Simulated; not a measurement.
Base system: NaF in the rock salt structure (space group Fm-3m, No. 225; a = 4.7012 Å). Axes: x, y, z lie along the cube axes.

Calculations: PBE (PAW; 420 eV plane waves; without spin-orbit coupling).

For the base:

```
Property           Result
---------------  --------
Band gap          6.09 eV
Volume per atom  12.99 Å³
```

Now apply this change: biaxial strain −2.00 %, plane normal [001], relaxed out of plane (Cartesian); in-plane vectors clamped, the third vector and the atoms free.

Task: What does the calculation give for the energy relative to the base after the change?

Result: The energy rises by 3.6 meV/atom.

Task: Estimate the effect on the band gap.

Result: The band gap increases by 0.156 eV to 6.24 eV.

Task: What happens to the volume per atom?

Result: The volume per atom falls by 0.39 Å³ to 12.60 Å³.

No phonon test of stability was made.
